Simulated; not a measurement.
Base system: SnSe in the GeS type structure (space group Pnma, No. 62; a = 11.2300 Å, b = 4.1118 Å, c = 4.2359 Å). Axes: x, y, z lie along a, b, c of the conventional cell.

It is then changed as follows: the cell is compressed by 1.05 % along z with no lateral relaxation, atoms relaxed at fixed cell.

Levels (PAW, earlier PAW set): PBEsol-D3(BJ) (420 eV, spin-orbit coupling left out); r2SCAN (500 eV, no spin-orbit coupling); HSE06 (420 eV, without spin-orbit coupling); PBEsol+SOC (420 eV, with spin-orbit coupling).

One geometry, relaxed with PBEsol-D3(BJ), under each level:

```csv
level,band gap,lowest conduction level above the VBM at special points
PBEsol-D3(BJ),0.11 eV,Γ 0.12 eV; Y 0.63 eV; Z 0.87 eV; U 0.90 eV
r2SCAN,0.22 eV,Γ 0.22 eV; Y 0.85 eV; Z 0.93 eV; U 1.00 eV
HSE06,0.41 eV,Γ 0.41 eV; Y 0.99 eV; Z 1.18 eV
PBEsol+SOC,0.08 eV,Γ 0.10 eV; Y 0.59 eV; Z 0.78 eV; U 0.76 eV
```

Single points use the geometry relaxed with PBEsol-D3(BJ). HSE06 gaps are upper bounds (no full band path). Differences between runs with and without spin-orbit coupling are approximate. The cells carry an imposed strain or load. Stability against distortions was not tested. The program warned that a D3 coordination switch lies within reach, so dispersion energies are less smooth here. The base cell is also relaxed with PBEsol-D3(BJ), which makes it clearly shorter along c than the measured cell of SnSe. All gaps here belong to this overbound cell and lie well below the measured gap of SnSe.
